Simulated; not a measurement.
Take Bi₂Te₃ in the Bi2Te3 type structure (space group R-3m, No. 166; a = 4.387 Å, c = 30.290 Å (hexagonal axes)) as the base.

(Cell as relaxed with PBE-D3(BJ).)

Levels (PAW, earlier PAW set): PBE-D3(BJ) (420 eV, spin-orbit coupling left out); PBEsol-D3(BJ) (420 eV, no spin-orbit coupling).

Each level relaxes its own structure.

```json
[
 {"base": "volume per atom", "PBE-D3(BJ)": "33.66 Å³", "PBEsol-D3(BJ)": "31.85 Å³"},
 {"base": "lattice parameter a", "PBE-D3(BJ)": "4.387 Å", "PBEsol-D3(BJ)": "4.316 Å"},
 {"base": "band gap", "PBE-D3(BJ)": "0.27 eV", "PBEsol-D3(BJ)": "0.18 eV"}
]
```

Modification: every Bi is replaced by B, then cell and atoms are relaxed.

```tsv
quantity	PBE-D3(BJ)	PBEsol-D3(BJ)
c/a ratio	7.976	___
shortest interatomic distance	2.360 Å	___
band gap	zero	___
```

Task: Given the PBE-D3(BJ) results, estimate those of PBEsol-D3(BJ).

Result: 
- c/a ratio, PBEsol-D3(BJ): 7.828
- shortest interatomic distance, PBEsol-D3(BJ): 2.353 Å
- band gap, PBEsol-D3(BJ): zero

PBE-D3(BJ)'s c/a ratio lies 0.148 above PBEsol-D3(BJ)'s; PBE-D3(BJ)'s shortest interatomic distance lies 0.007 Å above PBEsol-D3(BJ)'s (0.3 %); the two agree on the band gap. Neither level is exact; PBEsol-D3(BJ) is the comparison here, not a measurement.

With Bi and Te present, leaving out spin-orbit coupling can change the band edges. Whether these cells are dynamically stable was not tested. As relaxed here, B2Te3 is a hypothetical phase, not in the database extracts checked. All final runs are without spin polarisation. The zero or small gap of Bi2Te3 can change with the level of theory.
